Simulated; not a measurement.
Start from InSb in the rock salt structure (space group Fm-3m, No. 225; a = 6.088 Å).

Computed with Kohn–Sham DFT with the r2SCAN functional, run with PAW and 500 eV plane waves, spin-orbit coupling left out.

For the base:

The band gap is zero and the pressure is 0.0 GPa.

Now apply this change: every lattice vector is stretched by 4.96 %, atoms relaxed at fixed cell.

Question: Predict the new energy relative to the base, band gap and pressure.

Answer: The energy rises by 88 meV/atom; the band gap remains zero; the pressure goes from zero to -5.5 GPa.

No symmetry-breaking start was tried, so stability is untested. At ambient pressure InSb takes the zinc blende structure, so both rock salt cells here are hypothetical.
